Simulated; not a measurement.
**Unnamed-code run on Fe3PdN (Pm-3m, 5 atoms in the cell): self-consistent single point**

Level of theory: PBEsol, PAW files made with PBE (plane waves; the unnamed code).

Input:

Unnamed-code input:
```yaml
crystal:
  lattice:
    - [3.850230, 0.000000, 0.000000]
    - [0.000000, 3.850230, 0.000000]
    - [0.000000, 0.000000, 3.850230]
  atoms:
    - { symbol: Fe, position: [0.500000, 0.000000, 0.500000], spin: 4.0 }
    - { symbol: Fe, position: [0.000000, 0.500000, 0.500000], spin: 4.0 }
    - { symbol: Fe, position: [0.500000, 0.500000, 0.000000], spin: 4.0 }
    - { symbol: Pd, position: [0.000000, 0.000000, 0.000000] }
    - { symbol: N, position: [0.500000, 0.500000, 0.500000] }
basis:
  ecutwfc: 420.0
kpoints:
  mp_grid: { grid: [6, 6, 6] }
hamiltonian:
  xc: pbesol
  pseudopotentials: { paw: { folder: ./paw }, kind: paw }
magnetization:
  spin_polarized: true
scf:
  occupations: { method: fermi_dirac, width: 0.05 }
output:
  forces: true
  eigenvalues: true
  stress: true
```

The program printed (abridged):

```
WARN dft: RAYON_NUM_THREADS=1 ignored (pool sized by the plan → 1); use --threads N
Pseudopotentials: kind: paw
Pseudopotential: Fe, paw, valence charge 16
Pseudopotential: Pd, paw, valence charge 18
Pseudopotential: N, paw, valence charge 5
Crystal: 5 atoms, lattice volume = 57.077 Å³
Basis set: ecut = 420 eV, 1141 PW (Γ), exchange–correlation on 54×54×54 points (8 copies of the dense FFT grid, shifted against one another)
Bands: 50, of which v1, the nominal top of the filled ones, is band 36 counted from 1 (35 counted from 0)
Symmetry: 48 space group operations
Space group: Pm-3m (ITA 221), of the structure as read, at distance tolerance 3.9e-5 Å
Magnetic group: BNS 221.92 (UNI 1594), of the structure as read, at distance tolerance 3.9e-5 Å
k-points: 20 of 216
PAW frozen core: Fe, regenerated for the run's functional, and the local potential with it
PAW frozen core: Pd, regenerated for the run's functional, and the local potential with it
PAW frozen core: N, regenerated for the run's functional, and the local potential with it
Initial density: superposition of atomic densities (chi_scale 0.1, normalization cell, long waves kept (reshape's long-wave potential 0.02 eV rms))
Starting moments: Σ|m| = 12 μB on 3 of 5 sites
Initial wavefunctions: pseudopotential atomic-orbital guess
Eigensolver: davidson
Functional: x = pbesol(κ = 0.804, μ = 0.12345679012345678), c = pbesol(β = 0.046)
SCF iter   1: F=—  HF=-20633.088504 eV  |F-HF|=—  |Δ(HF+E_count)|=         —  Δρ=1.45e-1 (↑1.12e-1 ↓1.45e-1)  dr2=2.53e1  dr2_m=5.09e0  M=8.058 μB ∫|m|=8.228 μB  β_m=0.30  ethr=3.10e-3  ⟨swp⟩=6.1  Hψ=6732  notcnv=0  defer=7
Mixer restart at iter 1: flushing history
all-band conjugate gradients solve this SCF's bands
preconditioner: auto → Kerker (q_TF=auto, 2.829 Å⁻¹)
spin=Collinear: Kerker preconditioning applied to the charge; magnetization (m = ρ↑ − ρ↓) channel mixes plain (no charge-response kernel on spin).
SCF iter   2: F=—  HF=-20631.909052 eV  |F-HF|=—  |Δ(HF+E_count)|=    1.18e0  Δρ=6.35e-2 (↑6.33e-2 ↓6.35e-2)  dr2=2.09e0  dr2_m=1.75e0  M=8.337 μB ∫|m|=8.594 μB  β_m=0.40  ethr=3.10e-3  ⟨swp⟩=2.5  Hψ=3987  notcnv=0  defer=185
SCF iter   3: F=—  HF=-20632.194949 eV  |F-HF|=—  |Δ(HF+E_count)|=   2.86e-1  Δρ=3.84e-2 (↑2.46e-2 ↓3.84e-2)  dr2=6.09e-1  dr2_m=4.44e-1  M=8.220 μB ∫|m|=8.525 μB  β_m=0.56  ethr=2.95e-3  ⟨swp⟩=2.0  Hψ=2647  notcnv=0  defer=180
SCF iter   4: F=—  HF=-20632.619302 eV  |F-HF|=—  |Δ(HF+E_count)|=   4.24e-1  Δρ=9.94e-3 (↑9.94e-3 ↓6.07e-3)  dr2=6.85e-2  dr2_m=2.07e-2  M=8.147 μB ∫|m|=8.484 μB  β_m=0.56  ethr=8.58e-4  ⟨swp⟩=3.5  Hψ=3593  notcnv=0  defer=177
SCF iter   5: F=—  HF=-20632.588869 eV  |F-HF|=—  |Δ(HF+E_count)|=         —  Δρ=3.89e-3 (↑3.46e-3 ↓3.89e-3)  dr2=5.63e-2  dr2_m=6.52e-4  M=8.129 μB ∫|m|=8.477 μB  β_m=0.56  ethr=9.65e-5  ⟨swp⟩=2.5  Hψ=3461  notcnv=0  defer=173
Mixer restart at iter 5: flushing history
SCF iter   6: F=—  HF=-20632.576610 eV  |F-HF|=—  |Δ(HF+E_count)|=   1.23e-2  Δρ=2.55e-3 (↑2.55e-3 ↓2.10e-3)  dr2=9.59e-3  dr2_m=1.94e-4  M=8.119 μB ∫|m|=8.469 μB  β_m=0.62  ethr=7.93e-5  ⟨swp⟩=2.0  Hψ=2469  notcnv=0  defer=173
SCF iter   7: F=—  HF=-20632.578891 eV  |F-HF|=—  |Δ(HF+E_count)|=   2.28e-3  Δρ=1.35e-3 (↑1.14e-3 ↓1.35e-3)  dr2=2.85e-3  dr2_m=2.16e-4  M=8.121 μB ∫|m|=8.473 μB  β_m=0.69  ethr=1.35e-5  ⟨swp⟩=2.6  Hψ=3495  notcnv=0  defer=173
SCF iter   8: F=—  HF=-20632.581051 eV  |F-HF|=—  |Δ(HF+E_count)|=   2.16e-3  Δρ=1.55e-3 (↑8.54e-4 ↓1.55e-3)  dr2=2.40e-3  dr2_m=1.31e-4  M=8.120 μB ∫|m|=8.474 μB  β_m=0.82  ethr=4.01e-6  ⟨swp⟩=2.0  Hψ=2916  notcnv=0  defer=173
SCF iter   9: F=—  HF=-20632.581417 eV  |F-HF|=—  |Δ(HF+E_count)|=   3.66e-4  Δρ=7.77e-4 (↑3.86e-4 ↓7.77e-4)  dr2=7.23e-4  dr2_m=2.92e-5  M=8.120 μB ∫|m|=8.475 μB  β_m=0.75  ethr=3.38e-6  ⟨swp⟩=2.0  Hψ=2341  notcnv=0  defer=173
SCF iter  10: F=—  HF=-20632.581454 eV  |F-HF|=—  |Δ(HF+E_count)|=   3.70e-5  Δρ=1.03e-4 (↑6.91e-5 ↓1.03e-4)  dr2=1.38e-5  dr2_m=7.27e-7  M=8.122 μB ∫|m|=8.477 μB  β_m=0.87  ethr=1.02e-6  ⟨swp⟩=2.0  Hψ=2548  notcnv=0  defer=173
SCF iter  11: F=—  HF=-20632.581306 eV  |F-HF|=—  |Δ(HF+E_count)|=   1.48e-4  Δρ=3.61e-5 (↑2.16e-5 ↓3.61e-5)  dr2=1.48e-6  dr2_m=1.15e-7  M=8.122 μB ∫|m|=8.477 μB  β_m=0.85  ethr=1.94e-8  ⟨swp⟩=2.0  Hψ=2951  notcnv=0  defer=173
SCF iter  12: F=—  HF=-20632.581306 eV  |F-HF|=—  |Δ(HF+E_count)|=   1.08e-7  Δρ=8.85e-6 (↑6.25e-6 ↓8.85e-6)  dr2=1.62e-7  dr2_m=4.89e-9  M=8.122 μB ∫|m|=8.477 μB  β_m=0.93  ethr=2.08e-9  ⟨swp⟩=2.0  Hψ=2405  notcnv=0  defer=173
SCF iter  13: F=—  HF=-20632.581306 eV  |F-HF|=—  |Δ(HF+E_count)|=  9.39e-10  Δρ=4.66e-6 (↑2.37e-6 ↓4.66e-6)  dr2=4.03e-8  dr2_m=1.16e-9  M=8.122 μB ∫|m|=8.477 μB  β_m=0.96  ethr=2.27e-10  ⟨swp⟩=1.2  Hψ=2011  notcnv=0  defer=173
SCF iter  14: F=-20632.581306 eV  HF=-20632.581306 eV  |F-HF|=1.29e-9  |Δ(HF+E_count)|=   5.01e-9  Δρ=1.09e-6 (↑8.13e-7 ↓1.09e-6)  dr2=1.73e-9  dr2_m=6.55e-11  M=8.122 μB ∫|m|=8.477 μB  ethr=5.67e-11  ⟨swp⟩=8.1  Hψ=7906  notcnv=0
SCF 1 converged in 14 iterations: F = -20632.581306 eV  dr2 = 1.73e-9
SCF converged after 14 iterations
Magnetization: 8.1216 μB (39.5608 up, 31.4392 down)
Absolute magnetization: 8.4773 μB (∫|ρ↑−ρ↓|, with the PAW one-centre terms)
Spin contamination: 0.1363 ħ² per cell (⟨S²⟩ above its minimum at these occupations)
Per-site moments (μB) at R_I (Å): [(2.373424567630674, 0.7941099374999999), (2.373424567630674, 0.7941099374999999), (2.3734245676306758, 0.7941099374999999), (0.42043149222466797, 1.123041043627751), (0.025936010089476203, 0.7941099374999999)]
Free energy (F): -20632.581306 eV
Harris-Foulkes:  -20632.581306 eV  (|F-HF|=1.29e-9)
Internal energy: -20632.543740 eV  (E = F + TS)
E sigma→0 (E₀):  -20632.562523 eV
Entropy (-TS):   -0.037566 eV (-7.513 meV/atom)
Fermi energy:    17.536123 eV
--- Per-component energies (eV) ---
  E_band       = -852.710302
  E_kinetic    = 1560.983300
  E_local      = -8784.787428  (includes V_loc(G=0)·N_el)
  E_nonlocal   = 1284.674972
  E_hartree    = 3587.363221
  E_xc         = -524.131469
  E_vxc        = -672.193364  (∫ρ·V_xc dr)
  E_paw        = -7919.575744  (= ΣΔE_a)
  E_vpaw       = -1416.109597  (= ΣTr[D̂ρ^β])
  E_aug_tail   = -0.001414  (compensation charges beyond the density's cutoff)
  E_ewald      = -9837.937409
  E_core_change = 0.868230  (= ΣΔE_core)
  E_smearing   = -0.037566  (= −TS)
  E_closure    = -0.000000  (closes the sum)
  Σ components = -20632.581306   (vs F -20632.581306, Δ=0.00e0)
--- Forces (eV/Å), atoms counted from 1 ---
  atom   1  Fe     0.00000000    -0.00000000     0.00000000
   [... zero for the other atoms too ...]
  max |Σ_I F_I| component: 1.28e-28 eV/Å
--- Stress (GPa, compression-positive) ---
       -8.819197       0.000000       0.000000
        0.000000      -8.819197       0.000000
        0.000000       0.000000      -8.819197
  P = ⅓ Tr σ = -8.8192 GPa (-88.192 kbar)
  The stress holds the Pulay correction. Without it, at fixed plane waves, as pw.x and ABINIT print it: P = -9.0341 GPa
--- Band table (eV; the first three rows and the last of 40) ---
  k-point 0 ↑: bands = ["-70.8915", "-70.8623", "-70.8623", "-67.0610", "-37.2244", "-37.2244", "-37.2244", "-36.9812", "-36.9812", "-36.9812", "-36.9800", "-36.9800", "-36.9800", "-32.7995", "-32.7995", "-32.7995", "0.2955", "10.7050", "12.3236", [...]
  k-point 1 ↑: bands = ["-70.8898", "-70.8640", "-70.8623", "-67.0610", "-37.2220", "-37.2220", "-37.2203", "-36.9857", "-36.9830", "-36.9830", "-36.9803", "-36.9803", "-36.9803", "-32.8011", "-32.7998", "-32.7998", "0.4156", "10.7592", "11.8675", [...]
  k-point 2 ↑: bands = ["-70.8853", "-70.8684", "-70.8622", "-67.0610", "-37.2170", "-37.2170", "-37.2115", "-36.9953", "-36.9879", "-36.9879", "-36.9809", "-36.9800", "-36.9800", "-32.8042", "-32.8004", "-32.8004", "0.6756", "10.0698", "11.6627", [...]
  k-point 19 ↓: bands = ["-67.9135", "-67.9135", "-67.9135", "-66.6750", "-34.6221", "-34.3956", "-34.3956", "-34.0971", "-34.0971", "-34.0971", "-33.9658", "-33.9658", "-33.9658", "-32.4064", "-32.4064", "-32.4064", "2.0600", "9.8338", "9.8338", [...]
```

The run converged in 14 iterations.

The starting cell comes from a database of computed structures (which also holds hypothetical and non-ambient phases and stackings), without a prior relaxation at this level. The magnetic order is the one reached from the typed start; others were not searched systematically. With a pressure of about -9 GPa the cell is away from its equilibrium volume at this level. The unnamed code's pressure includes its estimate of the finite-basis (Pulay) stress.
